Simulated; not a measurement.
**What strain tensor (xx, yy, zz, yz, xz, xy) = (−0.65, −1.01, +2.52, +0.19, −0.12, +0.50) % does to Ag**

The reference is Ag in the fcc (Cu type) structure (space group Fm-3m, No. 225; a = 4.148 Å; relaxed with 0.1 eV smearing). Axes: x, y, z lie along the cube axes.

It is then changed as follows: strain tensor (xx, yy, zz, yz, xz, xy) = (−0.65, −1.01, +2.52, +0.19, −0.12, +0.50) %, atoms relaxed at fixed cell.

The values are results of PBE/PAW, no spin-orbit coupling, not measurements. Settings: 27×27×27 k-points, 0.1 eV Fermi–Dirac smearing.

```tsv
quantity	base	changed	shift
volume per atom	17.85 Å³	17.99 Å³	+0.147 Å³
shortest interatomic distance	2.933 Å	2.894 Å	-0.039 Å
energy relative to the base (free energy F)	0 meV/atom	+1.8 meV/atom	+1.8 meV/atom
pressure (mean of the normal stresses, compression positive)	0.0 GPa	-0.7 GPa	-0.7 GPa
band gap	zero	zero	–
stress (xx, yy, zz, yz, xz, xy; compression positive)	–	(-0.4, -0.3, -1.4, -0.1, 0.1, -0.4) GPa	–
```

Final structure:

```
Ag
1.0
    0.00788     2.05705     2.13027
    2.05819     0.01421     2.12394
    2.07105     2.06359     0.00135
Ag
1
Direct
  0.00000   0.00000   0.00000
```

No phonon test of stability was made.
